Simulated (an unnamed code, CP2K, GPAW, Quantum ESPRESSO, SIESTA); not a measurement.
One structure in several programs: Ba (Im-3m, 1 atom in the cell)

Self-consistent single point.

```yaml
crystal:
  lattice:
    - [-2.55995, 2.55995, 2.55995]
    - [2.55995, -2.55995, 2.55995]
    - [2.55995, 2.55995, -2.55995]
  atoms:
    - { symbol: Ba, position: [0.00000, 0.00000, 0.00000] }
```

All programs got the same cell, k-point mesh and kind of occupations (in the unnamed code's words: kpoints.mp_grid.grid = 12 12 12; scf.occupations.method = fermi_dirac; scf.occupations.width = 0.05 eV); potentials, basis and cutoffs are each program's usual ones.

| code | model | pressure (GPa) | k-points | cutoff |
|---|---|---|---|---|
| CP2K | PBE, GPW, TZVP-MOLOPT-SR-GTH basis, GTH-PBE potentials (GTH_POTENTIALS) | -0.33 | 868 | grid 500 Ry |
| unnamed code | PBE, PAW files | -0.46 | 72 | 420 eV |
| GPAW | PBE, GPAW PAW datasets PBE (gpaw-data 1.0.1) | -0.43 | 72 | 550 eV |
| SIESTA | GGA PBE, numerical atomic orbitals DZP, PseudoDojo PBE standard norm-conserving potentials (rewritten from UPF to PSML) | 4.17 | 948 | grid 300 Ry |
| Quantum ESPRESSO | PBE, PSlibrary ultrasoft (PBE) pseudopotentials | -0.45 | 72 | 45 Ry |

The spread over the programs that give each value: pressure within about 4.6 GPa.

The starting cell has typed, rounded lattice constants, without a prior relaxation at this level. Its lattice was rescaled by a random factor within 2.5 % of one.

Problem. Why do the programs differ, and what cannot be compared?

Solution. Differences of this kind can come from the potentials, where these differ, and from what each basis and cutoff leave unconverged. The zero of total energies and Fermi levels follows the potentials and each program's conventions, so they are not compared here. CP2K and SIESTA use small atom-centred bases, whose incompleteness enters pressures, forces and empty levels differently from a plane-wave cutoff. The unnamed code's pressure is given at a fixed set of plane waves, as the other plane-wave codes print theirs. The programs reduce the same mesh by symmetry to different extents, which changes the work and not the result. In the pressure, SIESTA (by 4.61) lies more than 1 GPa from the median of the plane-wave programs. Its automatic DZP basis for Ba has only 9 functions, all s and p, and lacks the 5d functions that matter for bonding in barium metal, so its pressure is no usable value for PBE.

Left out of this page: ABINIT (with a known weakness of the program); Elk and FLEUR (not drawn, or without a comparable value).

The unnamed code is a first-principles code.

Keys are those of the unnamed code.
